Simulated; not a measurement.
We consider antifluorite Na₂S, described by B3LYP (VWN-RPA form) (plane waves, PAW).

Numerical settings: plane-wave cutoff 520 eV, 8×8×8 k mesh, scalar-relativistic PAW data made under PBE.

Computed at the level's own relaxed cell.

Estimate the Young modulus, elastic constant C12, elastic constant C44, Voigt–Reuss–Hill shear modulus (Hill average) and elastic constant C11 that the calculation returns.


Young modulus: 47.4 GPa
elastic constant C12: 15.2 GPa
elastic constant C44: 18.7 GPa
Voigt–Reuss–Hill shear modulus (Hill average): 19.3 GPa
elastic constant C11: 56.0 GPa

Elastic constants are with the ions relaxed.

Static lattice: no zero-point or thermal effects.

The result took very roughly 80 core-minutes.

The program is a quantum-chemistry and plane-wave code.
